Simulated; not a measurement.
The reference is CsPbBr3 in the cubic perovskite structure (space group Pm-3m, No. 221; a = 5.872 Å).

The change: cell and atoms relaxed at a pressure of 4.2 GPa.

Levels (PAW): PBEsol (420 eV, scalar-relativistic without spin-orbit coupling); r2SCAN (500 eV, no spin-orbit coupling); HSE06 (420 eV, scalar-relativistic without spin-orbit coupling).

One geometry, relaxed with PBEsol, under each level:

```csv
level,band gap,lowest conduction level above the VBM at special points,pressure
PBEsol,0.73 eV,R 0.73 eV; M 1.46 eV; Γ 2.06 eV; X 2.09 eV,4.20 GPa
r2SCAN,1.15 eV,R 1.15 eV; M 1.85 eV; Γ 2.62 eV; X 2.46 eV,5.51 GPa
HSE06,[?],[?],–
```

Q: Give the withheld HSE06 results.

A: 
- HSE06, band gap: 1.32 eV
- HSE06, lowest conduction level above the VBM at special points: R 1.32 eV; M 2.05 eV; Γ 2.78 eV

Single points use the geometry relaxed with PBEsol. Their cutoffs differ, which shifts pressures a little. The hybrid gap comes from the SCF mesh plus the semilocal run's edge points and a few special points and is an upper bound. With Pb present, leaving out spin-orbit coupling can change the band edges. Load acts through the strain it causes; cell and atoms are relaxed under it. Stability against distortions was not tested. Many cubic perovskites are stable only at high temperature; tilts and polar distortions were not tested. This is not the structure that CsPbBr3 has at room temperature and ambient pressure.
